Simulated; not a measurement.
Base system: C in the diamond structure (space group Fd-3m, No. 227).

```xyz
2
Lattice="0.0000 1.7858 1.7858 1.7858 0.0000 1.7858 1.7858 1.7858 0.0000" Properties=species:S:1:pos:R:3 pbc="T T T"
C      1.7858     1.7858     1.7858
C      2.6787     2.6787     2.6787
```

Cartesian axes are those of the cell as printed.

Calculations: DFT with PBE, PAW potentials and a 420 eV plane-wave cutoff, without spin-orbit coupling, earlier PAW set.

Before the change:

```
Quantity     Value
--------  --------
Pressure  0.00 GPa
```

Perturbation: biaxial strain +1.31 %, plane normal [110], relaxed out of plane (Cartesian); in-plane vectors clamped, the third vector and the atoms free.

Estimate the effect on the ratio −ε⊥/ε∥.

The ratio −ε⊥/ε∥ amounts to 0.12.

What does the calculation give for the energy relative to the base after the change?

The energy rises by 7.2 meV/atom.

Estimate the effect on the pressure.

The pressure (mean of the normal stresses, compression positive) goes from zero to -10.01 GPa.

A biaxial case was relaxed in a doubled cell and then solved in the primitive one. No phonon test of stability was made.
